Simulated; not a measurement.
# Effect of biaxial strain +0.50 %, plane normal [001], relaxed out of plane on NaI

The reference is NaI in the rock salt structure (space group Fm-3m, No. 225; a = 6.528 Å). Axes: x, y, z lie along the cube axes.

It is then changed as follows: tensile biaxial strain of 0.50 % in the plane normal to [001], as in epitaxy on a mismatched substrate; the out-of-plane cell vector and the atoms relax.

Method: PBE, without spin-orbit coupling. Settings: 9×9×9 k-points, 0.05 eV Fermi–Dirac smearing.

```csv
quantity,base,changed,shift
volume per atom,34.78 Å³,35.04 Å³,+0.26 Å³
space group,Fm-3m (No. 225),I4/mmm (No. 139),–
shortest interatomic distance,326.4 pm,325.6 pm,-0.8 pm
energy relative to the base (free energy F),0 meV/atom,+0.2 meV/atom,+0.2 meV/atom
"pressure (mean of the normal stresses, compression positive)",0.01 GPa,-0.10 GPa,-0.11 GPa
band gap,3.58 eV,3.56 eV,-0.02 eV
gap character,direct at Γ,direct at Γ,–
electron mass,0.27 mₑ (at Γ),0.27 mₑ (at Γ),–
"valence-band top at Γ (three highest levels, from the VBM)","0.00, 0.00, 0.00 eV","0.00, 0.00, -0.01 eV",–
"valley order (the lowest conduction-band minima on the path, energy above the VBM, named in the base's zone)",Γ 3.58 eV; X along ⟨100⟩ 4.48 eV,Γ 3.56 eV; X along [001] 4.47 eV; X along [100] 4.47 eV,–
out-of-plane strain,–,-0.25 %,–
mean in-plane stress (compression positive),–,-0.2 GPa,–
```

With I present, leaving out spin-orbit coupling can change the band edges. Effective masses come from finite differences of ±0.01 Å⁻¹. No phonon test of stability was made. k-point labels follow each cell's own Brillouin zone.
